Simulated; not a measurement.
Subject: the energy of configuration A over configuration B. The value is E(A) − E(B).

Cell A: a slab of composition Si16H11NO36, 64 atoms, rectangular cell of 9.91 × 8.83 Å (87.5 Å²), symmetry P1 within 0.02 Å, 9.8 Å thick under 16 Å of vacuum, in-plane vectors held at the given values, so it may be strained; planes from bottom to top: H4O4 | Si8O12 | O4 | Si8O12 | H7NO4, its two faces unlike (dipole correction applied); a model cell; spin state with PBE: run without spin, k-point mesh 2×3×1.
```xyz
64
Lattice="9.9092 0.0000 0.0000 0.0000 8.8320 0.0000 0.0000 0.0000 26.1278" Properties=species:S:1:pos:R:3 pbc="T T T"
Si    -0.0236     0.4435    14.7001
Si     2.4111     2.0408    15.6190
Si     2.4400     4.8629    14.4274
Si    -0.0318     6.2969    15.5620
Si    -0.0352     3.1335    10.4746
Si     2.4734     4.7256    11.3713
Si     2.5252     7.6796    10.4896
Si     0.0026     0.2759    11.6175
O      9.4086     7.8184    15.2473
O      1.2253     0.9346    15.6282
O      8.6518     1.4856    14.7827
O      0.4952     0.3436    13.1642
O      1.9123     3.3730    14.8247
O      2.6629     2.3675    17.2183
O      3.6496     5.2629    15.4402
O      1.1885     5.9046    14.5498
O      2.9965     4.8932    12.9025
O      0.4366     6.1099    17.1349
O      0.4172     2.8438     8.9248
O      8.6366     4.1914    10.4950
O      9.3728     1.7249    11.1082
O      1.1964     3.7217    11.3676
O      2.0228     6.1536    10.7412
O      3.7230     8.0041    11.5575
O      1.2770     8.6988    10.7002
O      3.0551     7.8052     8.9451
H      3.4139     2.9450    17.4220
H      1.1565     6.6741    17.4518
H      0.6243     3.6204     8.3860
H      2.8899     8.6569     8.5153
Si     4.9661     0.4093    14.7975
Si     7.4222     2.0046    15.7357
Si     7.3551     4.8239    14.5039
Si     4.9259     6.2711    15.6611
Si     4.9003     3.0625    10.4852
Si     7.4032     4.6990    11.4254
Si     7.4375     7.6635    10.5280
Si     4.9353     0.2516    11.7019
O      4.4490     7.8009    15.3500
O      6.2140     0.9026    15.7061
O      3.7468     1.4819    14.8944
O      5.4306     0.2985    13.2452
O      6.8478     3.3740    15.0320
O      7.8211     2.1991    17.2826
O      8.6091     5.2988    15.4337
O      6.1048     5.8654    14.5887
O      7.8933     4.7668    12.9715
O      5.3232     2.6663     8.9494
O      3.6803     4.1408    10.4524
O      4.3827     1.7043    11.2105
O      6.1478     3.6764    11.3273
O      6.9394     6.1575    10.8831
O      8.7034     8.0228    11.4988
O      6.2093     8.6999    10.7728
O      7.8770     7.7365     8.9519
H      8.6613     2.6740    17.5587
H      5.5609     3.4017     8.3674
H      7.5329     8.4982     8.4639
N      5.3813     6.1688    17.3018
H      5.8466     6.9783    17.7044
H      5.8074     5.3159    17.6551
O      0.0975     3.4348    18.1436
H      0.9633     3.0199    17.9530
H     10.1075     4.3691    17.8649
```

Cell B: a slab of composition Si16H11NO36, 64 atoms, rectangular cell of 9.91 × 8.83 Å (87.5 Å²), symmetry P1 within 0.02 Å, 10.9 Å thick under 15 Å of vacuum, in-plane vectors held at the given values, so it may be strained; planes from bottom to top: H4O4 | Si8O12 | O4 | Si8O12 | H6NO4 | H; a model cell; spin state with PBE: run without spin, k-point mesh 2×3×1.
```yaml
crystal:
  lattice:
    - [9.90916, 0.00000, 0.00000]
    - [0.00000, 8.83196, 0.00000]
    - [0.00000, 0.00000, 26.16544]
  atoms:
    - { symbol: Si, position: [0.00163, 0.05062, 0.55810] }
    - { symbol: Si, position: [0.25023, 0.22070, 0.60087] }
    - { symbol: Si, position: [0.24653, 0.54719, 0.55882] }
    - { symbol: Si, position: [0.99385, 0.72033, 0.59650] }
    - { symbol: Si, position: [0.00475, 0.35614, 0.39904] }
    - { symbol: Si, position: [0.25191, 0.53181, 0.44078] }
    - { symbol: Si, position: [0.25427, 0.86020, 0.40123] }
    - { symbol: Si, position: [0.00371, 0.03122, 0.44052] }
    - { symbol: O, position: [0.94485, 0.88668, 0.57693] }
    - { symbol: O, position: [0.12541, 0.09996, 0.59504] }
    - { symbol: O, position: [0.87796, 0.17198, 0.56089] }
    - { symbol: O, position: [0.05453, 0.04183, 0.49941] }
    - { symbol: O, position: [0.19478, 0.38420, 0.57937] }
    - { symbol: O, position: [0.29206, 0.22197, 0.66012] }
    - { symbol: O, position: [0.37297, 0.60408, 0.59383] }
    - { symbol: O, position: [0.12200, 0.66753, 0.56170] }
    - { symbol: O, position: [0.29927, 0.53890, 0.50007] }
    - { symbol: O, position: [0.02886, 0.71968, 0.65772] }
    - { symbol: O, position: [0.05275, 0.33205, 0.33965] }
    - { symbol: O, position: [0.88211, 0.47857, 0.40108] }
    - { symbol: O, position: [0.94958, 0.19402, 0.41969] }
    - { symbol: O, position: [0.12821, 0.41192, 0.43567] }
    - { symbol: O, position: [0.20062, 0.69619, 0.42063] }
    - { symbol: O, position: [0.37957, 0.91306, 0.43765] }
    - { symbol: O, position: [0.13101, 0.98146, 0.40519] }
    - { symbol: O, position: [0.30047, 0.84257, 0.34140] }
    - { symbol: H, position: [0.37421, 0.28226, 0.67303] }
    - { symbol: H, position: [0.09660, 0.79126, 0.66901] }
    - { symbol: H, position: [0.07134, 0.42282, 0.32017] }
    - { symbol: H, position: [0.30690, 0.93534, 0.32186] }
    - { symbol: Si, position: [0.49944, 0.05351, 0.55961] }
    - { symbol: Si, position: [0.74911, 0.22970, 0.59408] }
    - { symbol: Si, position: [0.74673, 0.55410, 0.55222] }
    - { symbol: Si, position: [0.49999, 0.71974, 0.59552] }
    - { symbol: Si, position: [0.50179, 0.36030, 0.40022] }
    - { symbol: Si, position: [0.75555, 0.53631, 0.43532] }
    - { symbol: Si, position: [0.75517, 0.86714, 0.39856] }
    - { symbol: Si, position: [0.50306, 0.03373, 0.44182] }
    - { symbol: O, position: [0.44955, 0.88890, 0.58037] }
    - { symbol: O, position: [0.62694, 0.10704, 0.59489] }
    - { symbol: O, position: [0.37455, 0.17149, 0.56261] }
    - { symbol: O, position: [0.55236, 0.04268, 0.50092] }
    - { symbol: O, position: [0.69421, 0.38627, 0.56839] }
    - { symbol: O, position: [0.78770, 0.25375, 0.65473] }
    - { symbol: O, position: [0.86792, 0.60249, 0.59112] }
    - { symbol: O, position: [0.62011, 0.67129, 0.55598] }
    - { symbol: O, position: [0.80504, 0.55576, 0.49427] }
    - { symbol: O, position: [0.55196, 0.70865, 0.65518] }
    - { symbol: O, position: [0.54049, 0.33858, 0.33976] }
    - { symbol: O, position: [0.37973, 0.48237, 0.40568] }
    - { symbol: O, position: [0.45052, 0.19751, 0.42150] }
    - { symbol: O, position: [0.63125, 0.41632, 0.43387] }
    - { symbol: O, position: [0.70427, 0.69658, 0.41175] }
    - { symbol: O, position: [0.87971, 0.91066, 0.43690] }
    - { symbol: O, position: [0.63052, 0.98438, 0.40663] }
    - { symbol: O, position: [0.80179, 0.86882, 0.33853] }
    - { symbol: H, position: [0.86525, 0.31766, 0.66143] }
    - { symbol: H, position: [0.62938, 0.77000, 0.66423] }
    - { symbol: H, position: [0.55182, 0.43043, 0.32006] }
    - { symbol: H, position: [0.80966, 0.96732, 0.32260] }
    - { symbol: N, position: [0.50261, 0.37315, 0.69837] }
    - { symbol: H, position: [0.59439, 0.32459, 0.69085] }
    - { symbol: H, position: [0.49086, 0.37309, 0.73713] }
    - { symbol: H, position: [0.50960, 0.48411, 0.68722] }
```

Computed with an electronic-structure code (plane waves, PAW), the program's default PAW set, cutoff 420 eV, 500 eV for r2SCAN. The structures are at rest with PBE+D3(BJ), within the held lattices; other levels are single points on them. HSE06 runs on coarser k-point meshes, mended by the PBE difference between the two meshes. Neutral cells; Fermi-Dirac smearing of at most 0.05 eV in the solids, energies taken to zero width. The lattices are those relaxed with PBE+D3(BJ) or held as stated, so at other levels the solids can be strained, which adds to the spread. Larger cells are relaxed from a start prepared with the learned potential CHGNet, on a coarser mesh till forces fall under 0.03 eV/Å, which some starts already meet. A dispersion term (D3(BJ), or D4 for r2SCAN) was computed beside these levels and is taken off wherever the name lacks it. The PAW files were made for PBE and serve at the other functionals too. Space groups of crystals are read within 0.01 Å. Static lattices, no vibrational contributions. Cells are local rest points, mostly with their start's symmetry. No correction for cell size.

### Question
What value does r2SCAN give?

### Answer
0.49 eV for A less B, so B lies lower.

### Question
How does the value move with the functional?

### Answer
```csv
Level,value (eV),less r2SCAN
PBE,0.49,0.00
PBE+D3(BJ),0.45,-0.04
r2SCAN+D4,0.48,-0.01
HSE06,0.48,-0.01
```

The levels shown span only 0.04 eV, too little to tell them apart.

The program is a first-principles code.
